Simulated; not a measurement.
A bare Au wire along [100], 25 atoms a period, stretched and compressed along its axis from its relaxed period of 2.808 Å, atoms relaxed at each length.

The numbers are results of PBE (plane waves to 420 eV, PAW), not measurements. Mesh 1×1×16. No spin polarisation. It repeats along c; a and b span vacuum. An idealised model, cut from fcc gold. The relaxed wire is no longer fcc: it has shortened strongly along its axis and widened across it, to a body-centred tetragonal packing, and the strains are counted from that state. It keeps the symmetry and period of its start, so it need not be a minimum against all distortions. Values not marked SOC lack spin–orbit coupling. Buckling under compression is shut out by symmetry and the short period. Energies are free energies at a Fermi–Dirac width of 0.05 eV, from the unstrained cell.

| strain (%) | energy (meV a period) | axial force (nN) |
|---|---|---|
| -3.0 | +260 | -11.53 |
| -1.5 | [?] | [?] |
| 0.0 | 0 | 0.00 |
| +1.5 | [?] | [?] |
| +3.0 | +164 | +5.86 |
| +6.0 | +518 | +7.39 |

Complete the blanks.


- -1.5, energy (meV a period): +56
- -1.5, axial force (nN): -4.62
- +1.5, energy (meV a period): +44
- +1.5, axial force (nN): +3.26
